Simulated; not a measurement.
Si on the 1x1 (110) surface of bcc Mo, one in a 1x1 cell, energies for each (7.1 Å²). Energies are against bulk silicon, per atom (not a free Si atom), without zero-point or thermal terms; each row is named by its start.

Calculation: PBE (plane waves to 420 eV, PAW).

Set-up: 5 atoms, 6.5 Å thick at the start under the adsorbate (thin: gaps and levels are the slab's own); mesh 12x12x1; 0.1 eV smearing; dipole correction on; 2 atoms held, the rest relaxed; each run with such symmetry as its start has; spin where the adsorbate may keep a moment, no spin-orbit, no U, no dispersion correction.

A negative adsorption energy means that the adsorbate is more stable on the surface than in its reference. Heights count from the host atoms within 0.3 Å of the top one.

| starting site | E_ads (eV) | height (Å) | nearest host atom (Å) | bonded to | Δ work function (eV) | lateral drift (Å) | moment (μB) |
|---|---|---|---|---|---|---|---|
| top Mo | 0.06 | 2.54 | Mo 2.54 | Mo | 0.09 | 0.0 | 0.0 |
| hollow Mo-Mo-Mo | -0.71 | 2.10 | Mo 2.67 | 3 Mo | 0.61 | 0.1 | – |
| bridge Mo-Mo (span 2.7 Å) | -0.52 | 2.25 | Mo 2.63 | 2 Mo | 0.35 | 0.0 | – |
| bridge Mo-Mo (span 3.2 Å) | -0.71 | 2.09 | Mo 2.62 | 4 Mo | 0.64 | 0.0 | – |
